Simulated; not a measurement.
Base system: AlSb in the zinc blende structure (space group F-43m, No. 216; a = 6.177 Å). Axes: x, y, z lie along the cube axes.

Level of theory: r2SCAN/PAW, no SOC.

Strains are applied to the cell and any free atomic positions relax.

One change was made to it. Results:

```csv
quantity,base,after
pressure,0.00 GPa,2.23 GPa
smallest direct gap,2.03 eV,2.35 eV
energy relative to the base (free energy F),0 meV/atom,+7.2 meV/atom
```

Task: What was done to the base?
A. isotropic strain −1.22 %
B. uniaxial strain ε_xx = +0.85 %
C. isotropic strain −1.67 %
D. uniaxial strain ε_yy = +1.82 %
E. uniaxial strain ε_zz = −1.04 %

Result: A, isotropic strain −1.22 %. For comparison, the energy relative to the base in the other runs: uniaxial strain ε_zz = −1.04 % gives +0.9 meV/atom; isotropic strain −1.67 % gives +14 meV/atom; uniaxial strain ε_xx = +0.85 % gives +0.6 meV/atom; uniaxial strain ε_yy = +1.82 % gives +2.6 meV/atom.

With Sb present, leaving out spin-orbit coupling can change the band edges. Stability against distortions was not tested.
